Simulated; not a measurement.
Consider the energy change on adding H to slab B from H2 (gas). Reaction: cell B + 1/2 H2 (gas) → cell A. Negative: the products are lower in energy.

Cell A: a sheet of composition MgB2H laid out as a (0001) plane of MgB2 (P6/mmm), 4 atoms, hexagonal cell of 3.08 Å (8.2 Å²), symmetry P3m1, 2.8 Å thick under 15 Å of vacuum, in-plane vectors held at the crystal's; planes from bottom to top: B2 | Mg | H, its two faces unlike (dipole correction applied); added, foreign or displaced atoms, above the top plane: H bound to 3 Mg at 2.05 Å; a model cell; against B it holds one H more, which makes a full layer of one H per Mg; spin state with PBE: no moments, k-point mesh 11×11×1.
```yaml
crystal:
  lattice:
    - [3.07746, 0.00000, 0.00000]
    - [-1.53873, 2.66516, 0.00000]
    - [0.00000, 0.00000, 18.24912]
  atoms:
    - { symbol: B, position: [0.33333, 0.66667, 0.42956] }
    - { symbol: B, position: [0.66667, 0.33333, 0.43088] }
    - { symbol: Mg, position: [0.00000, 0.00000, 0.52734] }
    - { symbol: H, position: [0.33333, 0.66667, 0.58319] }
```

Cell B: a sheet of composition MgB2 laid out as a (0001) plane of MgB2 (P6/mmm), 3 atoms, hexagonal cell of 3.08 Å (8.2 Å²), symmetry P6mm, 1.6 Å thick under 16 Å of vacuum, in-plane vectors held at the crystal's; planes from bottom to top: B2 | Mg, its two faces unlike (dipole correction applied); all atoms within 0.5 Å of the crystal's sites, so no reconstruction; a model cell; spin state with PBE: run without spin, k-point mesh 11×11×1.
```xyz
3
Lattice="3.0775 0.0000 0.0000 -1.5387 2.6652 0.0000 0.0000 0.0000 17.7193" Properties=species:S:1:pos:R:3 pbc="T T T"
B      0.0000     1.7768     8.0311
B      1.5387     0.8884     8.0311
Mg     0.0000     0.0000     9.6572
```

Reference: an isolated H2 molecule (singlet) in a box of 11 × 11 × 13 Å.

All numbers come from an electronic-structure code, plane waves with PAW, the program's default PAW set, cutoff 420 eV, 500 eV for r2SCAN. The structures are at rest with PBE, within the held lattices; other levels are single points on them. Neutral cells; Fermi-Dirac smearing of at most 0.05 eV in the solids, energies taken to zero width. The lattices are those relaxed with PBE or held as stated, so at other levels the solids can be strained, which adds to the spread. A dispersion term (D3(BJ), or D4 for r2SCAN) was computed beside these levels and is taken off wherever the name lacks it. Static lattices, no vibrational contributions. Values are for these cell sizes. Cell A has symmetry P3m1 and got no random move, so less symmetric positions, which may lie lower, weren't tried. Cell B has symmetry P6mm and got no random move, so less symmetric positions, which may lie lower, weren't tried.

Question: Give the value at the level PBE.

Answer: -0.08 eV, for cell B + 1/2 H2 (gas) → cell A.

Question: How does the value move with the functional?

Answer: 
```csv
Method,value (eV),less PBE
r2SCAN,-0.16,-0.08
```

The levels span 0.08 eV, from r2SCAN (-0.16) to PBE (-0.08).
